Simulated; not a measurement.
Take Al$_{2}$Cu (space group I4/mcm, No. 140; a = 6.006 Å, c = 4.790 Å) as the base.

The other end (x = 1) is Al2Pt (space group I4/mcm, No. 140; a hypothetical phase, not in the database extracts checked): 16.05 Å³/atom, gap zero; this end may not be an ambient phase.

All numbers come from DFT with r2SCAN, PAW potentials and a 500 eV plane-wave cutoff, without spin-orbit coupling.

Pt replaces a fraction x of Cu; each row is one arrangement (x, atoms in the cell, starting space group or random), fully relaxed.

One change was made to it. Results:

The deviation of the volume from the linear (Vegard-type) interpolation is +0.5 %; the shortest interatomic distance grows by 0.3528 bohr (4.526 bohr → 4.878 bohr).

Task: Name the change that was made.
A) x(Pt) = 0.25, 12 atoms, P422
B) x(Pt) = 0.5, 12 atoms, P4/mcc
C) x(Pt) = 0.75, 12 atoms, P422

Result: C, x(Pt) = 0.75, 12 atoms, P422. For comparison, the shortest interatomic distance in the other runs: x(Pt) = 0.5, 12 atoms, P4/mcc gives 4.826 bohr; x(Pt) = 0.25, 12 atoms, P422 gives 4.610 bohr.

Each cell is one ordered arrangement of few atoms, which overstates ordering effects compared with a random alloy. Stability against distortions was not tested. All final runs are without spin polarisation.
